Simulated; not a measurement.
## spinel MgAl2O4: the defect Sc on the Al site

Computed with PBE, PAW (plane waves to 420 eV). A 1×1×1 supercell of 56 sites was used; the energies come from a 2×2×2 Γ-centred sampling of its zone. Site at the start: the Al site. Finite-size correction: monopole term and site-potential alignment. Dielectric constants: PBE linear response of the host. A cell of this size leaves errors of a few tenths of an eV.  Spin–orbit coupling is left out. Each state is the lowest found from its start.

```csv
charge,moment (μB),point group,largest move off a lattice site (Å),image correction with alignment (eV)
+1*,fractional,–,0.15,–
0,not spin-polarised,D3d,0.15,0.00
−1*,quenched,D3d,0.20,–
```

* At this level the carrier isn't localised at the defect: at charge +1 holes occupy the valence band; at charge −1 electrons occupy the conduction band. Such a state is shallow or no state of the defect, and this cell gives it no level.

Point groups are those of the whole cell at tolerances of 0.03 and 0.1 Å ("near" where only the looser one holds); none is given for unsettled states.

Starting moments that weren't kept: charge −1 began with 1 μB and ended with 0.0.

Flagged in the runs: a doubtful potential alignment, a host whose relaxation on this sampling wasn't shown to rest.

All states together cost very roughly 40 core-minutes.
